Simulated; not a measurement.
Base system: PbTe in the rock salt structure (space group Fm-3m, No. 225; a = 6.442 Å). Axes: x, y, z lie along the cube axes.

Levels (PAW, earlier PAW set): PBEsol (420 eV, no spin-orbit coupling); r2SCAN (500 eV, no spin-orbit coupling).

Its gap is 0.65 eV with PBEsol and 1.00 eV with r2SCAN.

Perturbation: the symmetric strain tensor [0.0016 -0.0066 -0.0024; -0.0066 -0.0077 0.0052; -0.0024 0.0052 -0.0116], atoms relaxed at fixed cell.

With PBEsol the gap becomes 0.48 eV.

If the r2SCAN correction stayed the same, what would the r2SCAN gap be, and what does the r2SCAN run give?

A rigid correction of +0.35 eV gives 0.83 eV. The r2SCAN run gives 0.82 eV, so the two effects roughly add.

Single points use the geometry relaxed with PBEsol. With Pb and Te present, leaving out spin-orbit coupling can change the band edges. No phonon test of stability was made.
